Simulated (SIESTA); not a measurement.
A relaxation of cell and atoms of GeSe (Pnma, 8 atoms in the cell) with SIESTA.

Method of the run: GGA PBE, numerical atomic orbitals DZP, PseudoDojo PBE standard norm-conserving potentials (rewritten from UPF to PSML) in SIESTA.

```
CELL_PARAMETERS angstrom
     11.36859     0.00000     0.00000
      0.00000     3.82506     0.00000
      0.00000     0.00000     4.71100
ATOMIC_POSITIONS crystal
  Ge 0.12910 0.25000 0.11900
  Ge 0.87090 0.75000 0.88100
  Ge 0.37090 0.75000 0.61900
  Ge 0.62910 0.25000 0.38100
  Se 0.84928 0.25000 0.51547
  Se 0.15072 0.75000 0.48453
  Se 0.65072 0.75000 0.01547
  Se 0.34928 0.25000 0.98453
```

Reference input (self-consistent single point, DFT, GGA PBE, numerical atomic orbitals DZP, PseudoDojo PBE standard norm-conserving potentials (rewritten from UPF to PSML)): XC.functional = GGA; XC.authors = PBE; potentials = PseudoDojo PBE standard; PAO.BasisSize = DZP; PAO.EnergyShift = 0.01 Ry; MeshCutoff = 400 Ry; kgrid.MonkhorstPack = 1 3 3; OccupationFunction = FD; ElectronicTemperature = 10 K; MaxSCFIterations = 150; SCF.Mixer.Method = Broyden; SCF.Mixer.Weight = 0.1. This run's input differs from it in these lines:

```diff
@@ -47,2 +47,7 @@
 Diag.ParallelOverK           true
+MD.TypeOfRun                 Broyden
+MD.Steps                     40
+MD.MaxForceTol               0.02 eV/Ang
+MD.VariableCell              true
+MD.MaxStressTol              0.05 GPa
 WriteForces                  true
```

Output, abridged:

```
        iscf     Eharris(eV)        E_KS(eV)     FreeEng(eV)     dDmax    Ef(eV) dHmax(eV)
   scf:    1   -22918.073150   -22908.307890   -22908.307890  0.601451 -3.448254  3.044282
   scf:    2   -22908.881660   -22908.604278   -22908.604278  0.013111 -3.495904  2.537738
   scf:    3   -22909.276845   -22909.088459   -22909.088459  0.054099 -3.753059  0.633290
   scf:    4   -22909.132089   -22909.116478   -22909.116478  0.020568 -3.427773  0.145532
   scf:    5   -22909.116442   -22909.116572   -22909.116572  0.003844 -3.486193  0.059406
   [... 4 lines left out ...]
   scf:   10   -22909.118135   -22909.118133   -22909.118133  0.000049 -3.514023  0.001501
   scf:   11   -22909.118135   -22909.118134   -22909.118134  0.000061 -3.514707  0.000586
   scf:   12   -22909.118134   -22909.118134   -22909.118134  0.000027 -3.515028  0.000176
   scf:   13   -22909.118134   -22909.118134   -22909.118134  0.000006 -3.515106  0.000113
SCF Convergence by DM+H criterion
max |DM_out - DM_in|         :     0.0000056428
max |H_out - H_in|      (eV) :     0.0001127324
SCF cycle converged after 13 iterations

Using DM_out to compute the final energy and forces

siesta: E_KS(eV) =           -22909.1181

siesta: E_KS - E_eggbox =    -22909.1181

siesta: Atomic forces (eV/Ang):
     1   -0.477660    0.000000   -0.476196
   [... lines left out ...]
siesta: Pressure (static):         33.76900632  kBar
siesta: Pressure (total):         33.76900632  kBar
No target stress found, assuming hydrostatic MD.TargetPressure.
Target stress (kBar)
outcell: Cell volume (Ang**3)        :    189.3231
        iscf     Eharris(eV)        E_KS(eV)     FreeEng(eV)     dDmax    Ef(eV) dHmax(eV)
siesta: Pressure (static):         19.16025994  kBar
siesta: Pressure (total):         19.16025994  kBar
outcell: Cell volume (Ang**3)        :    189.3231
siesta: FreeEng =    -22909.622527
   [... lines left out ...]
siesta:      7    0.332329   -0.000014   -0.485662
siesta:      8   -0.332354    0.000196    0.485615
siesta: ----------------------------------------
siesta:    Tot    0.000007   -0.000011   -0.000011

siesta: Stress tensor (static) (eV/Ang**3):
siesta:    -0.005774   -0.000001    0.000000
siesta:    -0.000001   -0.020001   -0.000003
siesta:     0.000000   -0.000003   -0.010102

siesta: Constrained stress tensor (static) (eV/Ang**3):
siesta:    -0.005774   -0.000001    0.000000
siesta:    -0.000001   -0.020001   -0.000003
siesta:     0.000000   -0.000003   -0.010102

siesta: Cell volume =        189.323053 Ang**3

siesta: Pressure (static):
siesta:                Solid            Molecule  Units
siesta:           0.00013025          0.00013327  Ry/Bohr**3
siesta:           0.01195889          0.01223651  eV/Ang**3
siesta:          19.16025994         19.60505597  kBar
```

The relaxation ended unconverged. 

The starting cell comes from a database of computed structures (which also holds hypothetical and non-ambient phases and stackings), without a prior relaxation at this level. Its lattice was rescaled by a random factor within 2.5 % of one. Values carry the incompleteness of an atom-centred basis.

Cost on one core of a shared machine: roughly 20 min.
